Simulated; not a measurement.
In an H-capped Si nanowire along [110], 8 atoms a period besides the caps, the lowest empty band has its minimum at Γ and lies 0.076 eV higher 0.0506 Å⁻¹ away along the axis.

The numbers are results of PBE (plane waves to 420 eV, PAW), not measurements. Mesh 1×1×8. No spin polarisation. One-dimensional cell, images about 11 Å apart. An idealised model, cut from the bulk lattice. Symmetry and one short period hold its shape; lower forms weren't sought.

Problem. Estimate the electron mass along the axis.

Solution. For a parabola ΔE = ħ²Δk²/2m, and ħ²/2mₑ = 3.810 eV Å². So m/mₑ = 3.810 × 0.0506²/0.076 = 0.13. The curvature over a step a third as long gives 0.13; the band is close to a parabola here.
